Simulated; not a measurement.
Start from NiSi (space group Pnma, No. 62; a = 5.190 Å, b = 3.350 Å, c = 5.624 Å; non-magnetic). Axes: x, y, z lie along a, b, c of the conventional cell.

Calculations: PBE, no SOC, earlier PAW set.

For the base:

* **Pressure**: 0.0 GPa
* **Shortest interatomic distance**: 2.287 Å

It is then changed as follows: strain tensor (xx, yy, zz, yz, xz, xy) = (+2.05, +0.88, +0.00, +0.53, +0.69, +1.54) %, atoms relaxed at fixed cell.

Task: Predict the new pressure, shortest interatomic distance, energy relative to the base and largest internal atomic displacement.

Result: The pressure (mean of the normal stresses, compression positive) goes from zero to -4.4 GPa; the shortest interatomic distance increases by 0.0062 Å, from 2.287 Å to 2.294 Å; the energy goes up by 12 meV/atom; the largest internal atomic displacement amounts to 0.010 Å.

Without a gap, meshes like the base's 9×14×8 leave anisotropic stresses uncertain by several tenths of a GPa, and small strain energies with them. Whether these cells are dynamically stable was not tested. Starting moments died away, wholly or in part, for the base; another magnetic solution may exist. All final runs are without spin polarisation.
